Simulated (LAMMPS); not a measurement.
Size effects in liquid HgS (melted from zinc blende) at 1210 K and zero pressure.

Method: classical MD, pair style sw, file CdTeZnSeHgS0.sw, run in LAMMPS. Larger cells ran for less time: 120 ps at constant pressure and 240 ps at constant volume for 64 and 216 atoms, 30 and 60 ps for 4096, 15 and 30 ps for 17576. Small differences in volume and viscosity between rows may therefore be noise, not effects of size.

```
atoms                volume  first peak of g(r), Hg-S                        D(Hg)                         D(S)        viscosity  rough cost (core-seconds per simulated ps)
-----  --------------------  ------------------------  ---------------------------  ---------------------------  ---------------  ------------------------------------------
64       28.0 ± 0.2 Å³/atom        2.67 Å, height 4.3    (3.0 ± 0.3) × 10^-5 cm²/s    (3.5 ± 0.6) × 10^-5 cm²/s  2.0 ± 0.1 mPa s                                        0.04
216      27.8 ± 0.1 Å³/atom        2.67 Å, height 4.5    (3.4 ± 0.1) × 10^-5 cm²/s    (3.2 ± 0.4) × 10^-5 cm²/s                -                                        0.26
4096   27.86 ± 0.03 Å³/atom        2.66 Å, height 4.3    (3.6 ± 0.1) × 10^-5 cm²/s  (3.69 ± 0.05) × 10^-5 cm²/s  2.3 ± 0.4 mPa s                                           6
17576  27.74 ± 0.02 Å³/atom        2.66 Å, height 4.3  (3.55 ± 0.04) × 10^-5 cm²/s  (3.66 ± 0.05) × 10^-5 cm²/s  1.5 ± 0.4 mPa s                                          18
```

Periodic images slow diffusion in small cells, by a term that falls as 1/L. Costs are rough.

Caution: at ambient pressure real HgS sublimes or decomposes before or as it melts, so this liquid is the model's.

Caution: a run this short can hold a crystal over, or a liquid under, the potential's own melting point, which these runs don't give.

Errors of D are the spread over four groups of atoms in one short run; a floor of about 5 %, a picked value, is safer.

The ± values are statistical; the model's systematic error is not in them.
